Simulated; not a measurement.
# By hand: formation energy of Ge2Sb2Te5 (R-3m) from the elements

We look at the formation energy of Ge2Sb2Te5 (R-3m) from the elements. Reaction: 2 Sb (R-3m) + 2 Ge (diamond) + 5 Te (P3₁21) → Ge2Sb2Te5 (R-3m). The sign is products less reactants. The value is per atom of the solid.

Ge2Sb2Te5 (R-3m), 9 atoms in the primitive cell; this is a structure built by hand that this text hasn't matched to a measured one; metallic (partly filled levels) with PBE. Conventional cell: a = b = 4.204 Å, c = 53.932 Å, α = β = 90.00°, γ = 120.00°.

The program with PAW potentials; structures come from PBE+D3(BJ) relaxations, nuclei static, no net charge. The program runs with its PAW set soft_1. Other levels take these structures. The lattices are those relaxed with PBE+D3(BJ), so at other levels the solids can be strained, which adds to the spread. The r2SCAN runs included a D4 dispersion term, which is taken off here; the RPBE runs had none. Space groups of crystals are read within 0.01 Å. The runs are scalar-relativistic, without spin-orbit coupling.

Total energies of the cells in eV, at zero smearing width. They compare only within one column; the weights balance every element.

```json
[
 {"cell": "Ge2Sb2Te5 (R-3m)", "atoms": "9", "weight": "+1", "r2SCAN": "-56579.26522", "RPBE": "-56533.23131"},
 {"cell": "Sb (R-3m)", "atoms": "2", "weight": "−1", "r2SCAN": "-12998.36990", "RPBE": "-12986.48112"},
 {"cell": "Ge (diamond)", "atoms": "2", "weight": "−1", "r2SCAN": "-8605.82654", "RPBE": "-8601.40619"},
 {"cell": "Te (P3₁21)", "atoms": "3", "weight": "−5/3", "r2SCAN": "-20984.60688", "RPBE": "-20966.61384"}
]
```

r2SCAN: (-56579.26522) − (-12998.36990) − (-8605.82654) − 5/3 × (-20984.60688) = -0.724 eV; dividing by 9 atoms gives -0.08 eV/atom.

RPBE: (-56533.23131) − (-12986.48112) − (-8601.40619) − 5/3 × (-20966.61384) = -0.988 eV; dividing by 9 atoms gives -0.11 eV/atom.

What follows from the r2SCAN value: A formula unit of Ge2Sb2Te5 has 9 atoms, so it forms with -0.0804 × 9 = -0.724 eV, or -69.9 kJ/mol at 96.485 kJ/mol per eV.
